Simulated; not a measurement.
## Convergence test for WS₂ (P6_3/mmc, 6 atoms in the cell)

```
CELL_PARAMETERS angstrom
      3.14346     0.00000     0.00000
     -1.57173     2.72232     0.00000
      0.00000     0.00000    12.81216
ATOMIC_POSITIONS crystal
  W  0.33333 0.66667 0.25000
  W  0.66667 0.33333 0.75000
  S  0.33333 0.66667 0.62980
  S  0.66667 0.33333 0.37020
  S  0.66667 0.33333 0.12980
  S  0.33333 0.66667 0.87020
```

Level of theory: HSE06, default PAW files made with PBE (plane waves).

The starting cell comes from a database of computed structures (which also holds hypothetical and non-ambient phases and stackings), without a prior relaxation at this level. Its lattice was rescaled by a random factor within 2.5 % of one. Spin polarisation is off. In the base run, with a pressure of about 4 GPa the cell is away from its equilibrium volume at this level. The program's pressure includes its estimate of the finite-basis (Pulay) stress.

Held fixed: basis.ecutwfc = 420 eV; hamiltonian.xc = hse06; hamiltonian.pseudopotentials = {kind: paw} (the program's default PAW files); scf.occupations.method = fixed.

ΔF is the free energy per atom less that of the last row (10 10 2).

The series runs over kpoints.mp_grid.grid = 5 5 1; 7 7 1; 6 6 2; 7 7 2; 10 10 2.

**Question.** From which setting on does the largest force stay within 0.005 eV/Å of the last one?

**Answer.** From kpoints.mp_grid.grid = 7 7 2 on; the one before it is off by 0.0062 eV/Å. Only the last setting checks this, so the series should go further.

**Question.** From which setting on does the pressure stay within 0.05 GPa of the last one?

**Answer.** From kpoints.mp_grid.grid = 6 6 2 on; the one before it is off by 0.064 GPa. The value it settles on is 3.98 GPa at this level of theory and with the other settings as held.

| kpoints.mp_grid.grid | ΔF (meV/atom) | pressure (GPa) | largest force (eV/Å) | k-points |
|---|---|---|---|---|
| 5 5 1 | 2.5 | 4.06 | 0.453 | 5 |
| 7 7 1 | 2.1 | 4.05 | 0.452 | 8 |
| 6 6 2 | 0.84 | 3.99 | 0.470 | 14 |
| 7 7 2 | -0.34 | 3.98 | 0.462 | 16 |
| 10 10 2 | 0.00 | 3.98 | 0.464 | 28 |

Keys are those of the program.
